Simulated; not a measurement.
ZnSnP₂ (I-42d, No. 122, 8 atoms in the cell; start mp-4175), treated with r²SCAN+rVV10 (PAW).

Run with plane-wave cutoff 560 eV, 8×8×8 k mesh, Fermi–Dirac smearing 0.01 eV, scalar-relativistic PAW data made under PBE.

Cell (relaxed at this level):

SnZnP2 has the tetragonal space group I-42d (No. 122), the chalcopyrite structure, Pearson symbol tI16. Conventional cell: a = b = 5.6315 Å, c = 11.2862 Å, α = β = γ = 90.00°. Zn on 4a sees 4 P at 2.370 Å (tetrahedral). Sn on 4b sees 4 P at 2.515 Å (tetrahedral). P on 8d is coordinated by 2 Zn at 2.370 Å and 2 Sn at 2.515 Å (tetrahedral). (Neighbours: up to the widest gap in distance over summed covalent radii, below 1.35, at either atom; cation-cation and far metal-metal contacts left out.)
(The calculation used a cell of 8 atoms; values per cell refer to that cell.)

### Question
Give the computed band gap.

### Answer

band gap: 1.28 eV

Spin–orbit coupling is not included.

The computed numbers hold no vibrational or temperature effects.

The result took very roughly 6 core-minutes.

A start named mp-… is a Materials Project structure, which need not be a measured phase.

The program is a quantum-chemistry and plane-wave code.
